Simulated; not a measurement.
Response to strain in Be

Start from Be in the hcp (Mg type) structure (space group P6_3/mmc, No. 194; a = 2.255 Å, c = 3.558 Å; relaxed with 0.1 eV smearing). Axes: x lies along a and z along c of the hexagonal cell.

Strains are applied to the cell and any free atomic positions relax.

Level of theory: PBEsol (PAW, no spin-orbit coupling).

Candidates:
(a) uniaxial strain ε_zz = +1.50 %
(b) uniaxial strain ε_zz = +2.00 %
(c) uniaxial strain ε_zz = +0.50 %
(d) uniaxial strain ε_zz = +1.00 %

Notes on the quantities. energy relative to the base: free energy F.

The energy rises with the size of the strain here. Estimate by how much, in meV/atom relative to the base, for each candidate, lowest first. The cell's other strains are held at zero.

(c) uniaxial strain ε_zz = +0.50 % (+0.2 meV/atom), (d) uniaxial strain ε_zz = +1.00 % (+0.9 meV/atom), (a) uniaxial strain ε_zz = +1.50 % (+2.1 meV/atom), (b) uniaxial strain ε_zz = +2.00 % (+3.7 meV/atom)

Whether these cells are dynamically stable was not tested.
